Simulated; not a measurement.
## What uniaxial stress, 2 GPa tension along z does to HfC

Take HfC in the rock salt structure (space group Fm-3m, No. 225; a = 4.651 Å; relaxed with 0.1 eV smearing) as the base. Axes: x, y, z lie along the cube axes.

It is then changed as follows: uniaxial stress, 2 GPa tension along z; all other stress components relax to zero.

Computed with PBE (plane waves to 420 eV, PAW, scalar-relativistic without spin-orbit coupling). Γ-centred 21×21×21 mesh, Fermi–Dirac width 0.1 eV.

- Space group: I4/mmm (No. 139) (base Fm-3m (No. 225))
- Shortest interatomic distance: 2.324 Å (base 2.326 Å)
- Energy relative to the base (free energy F): +0.3 meV/atom
- Band gap: zero (base zero)
- Strain response (xx, yy, zz): (−0.07, −0.07, +0.44) %
- Secant Young's modulus along z: 450 GPa
- Mean lateral Poisson ratio: 0.17

Cost of the whole job for the changed cell (relaxation, final SCF and bands): very roughly 60 core-seconds.

Stability under load was not tested beyond the relaxation. All final runs are without spin polarisation.

The program is a first-principles code.
